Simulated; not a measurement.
## Effect of Li interstitial (started 2.31 Å from the nearest host atom) on BeTe

Start from a 16-atom supercell of BeTe in the zinc blende structure (space group F-43m, No. 216; a = 5.657 Å) at its relaxed geometry.

Perturbation: one Li atom is added in an open site, starting 2.31 Å from the nearest host atom, atoms relaxed at fixed cell, starting from a slightly rattled geometry.

All numbers come from plane-wave PAW DFT at the r2SCAN level (unnamed code 500 eV), no SOC. Γ-centred 4×4×4 mesh, Fermi–Dirac width 0.01 eV.

| quantity | base | changed | shift |
|---|---|---|---|
| final site of the added atom | – | 4 Be at 2.51 Å and 6 Te at 2.84–2.85 Å | – |

Final structure:

```yaml
crystal:
  lattice:
    - [0.00000, 5.65693, 5.65693]
    - [5.65693, 0.00000, 5.65693]
    - [5.65693, 5.65693, 0.00000]
  atoms:
    - { symbol: Te, position: [0.36863, 0.37659, 0.37709] }
    - { symbol: Te, position: [0.36965, 0.37874, 0.87546] }
    - { symbol: Te, position: [0.36973, 0.87512, 0.37902] }
    - { symbol: Te, position: [0.36972, 0.87504, 0.87554] }
    - { symbol: Te, position: [0.86648, 0.37864, 0.37901] }
    - { symbol: Te, position: [0.86647, 0.37868, 0.87522] }
    - { symbol: Te, position: [0.86651, 0.87489, 0.37892] }
    - { symbol: Te, position: [0.86756, 0.87708, 0.87730] }
    - { symbol: Be, position: [0.99000, 0.99870, 0.99889] }
    - { symbol: Be, position: [0.99007, 0.99859, 0.51164] }
    - { symbol: Be, position: [0.98989, 0.51143, 0.99906] }
    - { symbol: Be, position: [0.99815, 0.50019, 0.50050] }
    - { symbol: Be, position: [0.50164, 0.99903, 0.99935] }
    - { symbol: Be, position: [0.49180, 0.00593, 0.50088] }
    - { symbol: Be, position: [0.49176, 0.50029, 0.00647] }
    - { symbol: Be, position: [0.49178, 0.50046, 0.50072] }
    - { symbol: Li, position: [0.11655, 0.12741, 0.12764] }
```

The cell is small, so the values are those of an ordered compound at a high defect concentration; dilute-limit values will differ. Starting moments died away, wholly or in part, for Li interstitial (started 2.31 Å from the nearest host atom); another magnetic solution may exist. The defect cell is spin-polarised and ends with 0.0 μB.
